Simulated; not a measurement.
YPd3 (Pm-3m), PBEsol, DFPT electron-phonon coupling, linearised Boltzmann equation. Phonon-limited resistivity 10.7 μΩ·cm at 300 K, 13.7 μΩ·cm at 400 K, Drude plasma energy 4.58 eV.

What Drude relaxation time do resistivity and plasma energy imply?

ω_p = 6.96e15 s⁻¹, so τ = 1/(ε₀ ω_p² ρ) = 21.8 fs, a damping ħ/τ of 30.2 meV.

What temperature coefficient of resistance follows, and how does it compare with 1/T?

(ρ₄₀₀ − ρ₃₀₀)/(100 K × ρ₃₀₀) = 2.80×10⁻³ K⁻¹, against 1/T = 3.33×10⁻³ K⁻¹ for a resistivity proportional to T. It lies lower: the computed resistivity grows more slowly than in proportion to T. The resistivity isn't converged in the electron mesh, so the size of this small gap is uncertain.

What is the classical skin depth at 1 GHz (nonmagnetic, μ₀ = 1.257×10⁻⁶ H/m)?

δ = √(ρ/(π f μ₀)) = 5210 nm.

A metal at this level (no band gap). Only scattering by harmonic phonons is included (no impurities, grain boundaries, electron-electron scattering or thermal expansion). Spin-orbit coupling is left out. Halving the electron mesh (20x20x20) moves the resistivity by up to 7 % at 300 K. Smearing 0.20 eV; phonons on a 4x4x4 q mesh, which this run doesn't test.

Formula and space group known from diffraction (Crystallography Open Database), not checked to be the room-temperature form: YPd3 (Pm-3m).
